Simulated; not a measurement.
System: cubic perovskite BaZrO3. Method: PBE0+SOC (PAW).

Numerical settings: plane-wave cutoff 460 eV, 6×6×6 k mesh, Fermi–Dirac smearing 0.01 eV, PAW data made under PBE.

The cell has the measured lattice: a = b = c = 4.191 Å, α = β = γ = 90.00°.

Problem. What does this level give for the band gap and smallest direct gap on the k points sampled?

Solution. 
- band gap: 5.44 eV (on the SCF k mesh) (indirect)
- smallest direct gap on the k points sampled: 5.66 eV

Measured, for comparison: band gap 5.3 eV (temperature not stated, no zero-point or thermal correction, first of three measured values (5.3, 4.86, 4.8); as tabulated in Lindman et al. (2015), arXiv:1503.06612).

Note: cell and atoms aren't relaxed at this level.

Computed values are for the static lattice.

It cost about 19 core-minutes (a rough figure) of CPU time.

The program is an electronic-structure code.
